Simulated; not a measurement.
Worked example: self-consistent single point of Ge3N4 (Fd-3m, 14 atoms in the cell) in the unnamed code.

Method of the run: PBE, PAW files (plane waves; the unnamed code).

```yaml
crystal:
  lattice:
    - [0.00000, 4.05359, 4.05359]
    - [4.05359, 0.00000, 4.05359]
    - [4.05359, 4.05359, 0.00000]
  atoms:
    - { symbol: Ge, position: [0.62500, 0.62500, 0.62500] }
    - { symbol: Ge, position: [0.12500, 0.62500, 0.62500] }
    - { symbol: Ge, position: [0.62500, 0.62500, 0.12500] }
    - { symbol: Ge, position: [0.62500, 0.12500, 0.62500] }
    - { symbol: Ge, position: [0.00000, 0.00000, 0.00000] }
    - { symbol: Ge, position: [0.25000, 0.25000, 0.25000] }
    - { symbol: N, position: [0.38316, 0.85052, 0.38316] }
    - { symbol: N, position: [0.86684, 0.86684, 0.86684] }
    - { symbol: N, position: [0.85052, 0.38316, 0.38316] }
    - { symbol: N, position: [0.86684, 0.86684, 0.39948] }
    - { symbol: N, position: [0.38316, 0.38316, 0.85052] }
    - { symbol: N, position: [0.39948, 0.86684, 0.86684] }
    - { symbol: N, position: [0.38316, 0.38316, 0.38316] }
    - { symbol: N, position: [0.86684, 0.39948, 0.86684] }
```

Reference input (self-consistent single point, DFT, PBE0, plane waves, PAW files made with PBE): basis.ecutwfc = 420 eV; kpoints.mp_grid.grid = 3 3 3; hamiltonian.xc = pbe0; hamiltonian.pseudopotentials = {kind: paw} (the program's default PAW files); scf.occupations.method = gaussian; scf.occupations.width = 0.01 eV. This run's input differs from it in these lines:

Unnamed-code input:
```diff
@@ -26,3 +26,3 @@
 hamiltonian:
-  xc: pbe0
+  xc: pbe
   pseudopotentials: { paw: { folder: ./paw }, kind: paw }
```

The program printed (abridged):

```
SCF iter   1: F=—  HF=-28846.032955 eV  |F-HF|=—  |Δ(HF+E_count)|=         —  Δρ=1.35e-1  dr2=2.12e1  ethr=3.10e-3  ⟨swp⟩=7.0  Hψ=1172  notcnv=0  defer=3
all-band conjugate gradients solve this SCF's bands
preconditioner: auto → Resta (q_TF=auto, 2.696 Å⁻¹)
SCF iter   2: F=—  HF=-28840.158268 eV  |F-HF|=—  |Δ(HF+E_count)|=    5.87e0  Δρ=4.92e-2  dr2=1.74e0  ethr=3.10e-3  ⟨swp⟩=3.0  Hψ=523  notcnv=0  defer=33
   [... lines left out ...]
SCF iter   6: F=—  HF=-28839.948356 eV  |F-HF|=—  |Δ(HF+E_count)|=   2.49e-3  Δρ=2.45e-4  dr2=6.51e-5  ethr=2.09e-6  ⟨swp⟩=2.2  Hψ=423  notcnv=0  defer=33
SCF iter   7: F=—  HF=-28839.948481 eV  |F-HF|=—  |Δ(HF+E_count)|=   1.25e-4  Δρ=4.66e-5  dr2=2.04e-6  ethr=5.25e-8  ⟨swp⟩=2.0  Hψ=515  notcnv=0  defer=33
SCF iter   8: F=—  HF=-28839.948485 eV  |F-HF|=—  |Δ(HF+E_count)|=   3.95e-6  Δρ=1.98e-5  dr2=5.04e-7  ethr=1.65e-9  ⟨swp⟩=2.0  Hψ=519  notcnv=0  defer=33
SCF iter   9: F=-28839.948485 eV  HF=-28839.948484 eV  |F-HF|=4.35e-8  |Δ(HF+E_count)|=   7.64e-7  Δρ=6.36e-6  dr2=3.23e-8  ethr=8.06e-11  ⟨swp⟩=12.5  Hψ=1643  notcnv=0
SCF 1 converged in 9 iterations: F = -28839.948485 eV  dr2 = 3.23e-8
Free energy (F): -28839.948485 eV
Internal energy: -28839.948485 eV  (E = F + TS)
E sigma→0 (E₀):  -28839.948485 eV
Fermi energy:    13.991195 eV
--- Forces (eV/Å), atoms counted from 1 ---
  atom   1  Ge     0.00000000    -0.00000000    -0.00000000
  atom   2  Ge     0.00000000     0.00000000     0.00000000
  atom   3  Ge     0.00000000    -0.00000000    -0.00000000
  atom   4  Ge     0.00000000     0.00000000    -0.00000000
  atom   5  Ge     0.00000000     0.00000000    -0.00000000
  atom   6  Ge     0.00000000     0.00000000    -0.00000000
  atom   7  N      0.17157444    -0.17157444     0.17157444
  atom   8  N      0.17157444     0.17157444     0.17157444
  atom   9  N     -0.17157444     0.17157444     0.17157444
   [... lines left out ...]
  atom  14  N     -0.17157444     0.17157444    -0.17157444
--- Stress (GPa, compression-positive) ---
       19.502991       0.000000      -0.000000
       -0.000000      19.502991       0.000000
        0.000000      -0.000000      19.502991
  P = ⅓ Tr σ = 19.5030 GPa (195.030 kbar)
  The stress holds the Pulay correction. Without it, at fixed plane waves, as pw.x and ABINIT print it: P = 19.0581 GPa
```

The run converged in 9 iterations. Against the reference run the pressure goes from 8.61 to 19.50 GPa, the largest force goes from 0.199 to 0.297 eV/Å and the gap on the mesh goes from 4.378 to 2.419 eV.

The starting cell comes from a database of computed structures (which also holds hypothetical and non-ambient phases and stackings), without a prior relaxation at this level. Its lattice was rescaled by a random factor within 2.5 % of one. With a pressure of about 20 GPa the cell is away from its equilibrium volume at this level. The unnamed code's pressure includes its estimate of the finite-basis (Pulay) stress.
